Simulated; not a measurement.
Take CoSi2 in a hypothetical AlB2-type structure (real CoSi2 is cubic, of the fluorite type; space group here P6/mmm, No. 191; a = 4.120 Å, c = 2.479 Å; relaxed with 0.1 eV smearing) as the base. Axes: x lies along a and z along c of the hexagonal cell.

Structures relaxed with PBEsol (PAW, spin-orbit coupling left out).

Base:

Simulated powder pattern, Cu Kα1, λ = 1.54056 Å (kinematic, ideal powder, no thermal factors, no anomalous dispersion; the 8 strongest lines at most, above 2 %, up to 2θ = 90°):

| 2θ (°) | I/Imax (%) | hkl |
|---|---|---|
| 24.94 | 33 | (100) |
| 43.92 | 90 | (110) |
| 44.46 | 100 | (101) |
| 51.17 | 4.4 | (200) |
| 64.28 | 31 | (201) |
| 76.84 | 5.3 | (002) |
| 80.74 | 14 | (300) |
| 81.12 | 31 | (211) |

Now apply this change: the cell is compressed by 5.72 % along x with no lateral relaxation, atoms relaxed at fixed cell.

After the change:

Simulated powder pattern, Cu Kα1, λ = 1.54056 Å (kinematic, ideal powder, no thermal factors, no anomalous dispersion; the 12 strongest lines at most, above 2 %, up to 2θ = 90°):

| 2θ (°) | I/Imax (%) | hkl |
|---|---|---|
| 24.94 | 20 | (010) |
| 26.10 | 27 | (100) |
| 44.46 | 48 | (011) |
| 44.64 | 87 | (110) |
| 45.17 | 100 | (101) |
| 46.74 | 38 | (2 -1 0) |
| 64.28 | 18 | (021) |
| 66.48 | 27 | (201) |
| 81.63 | 13 | (121) |
| 83.15 | 17 | (211) |
| 85.28 | 12 | (300) |
| 85.66 | 14 | (3 -1 1) |

The indices refer to the base's conventional cell; one index is shown for lines that coincide. The space group is now Cmmm (No. 65).

Each relaxation kept the symmetry of its starting cell; stability was not tested. Run without spin polarisation: CoSi2.
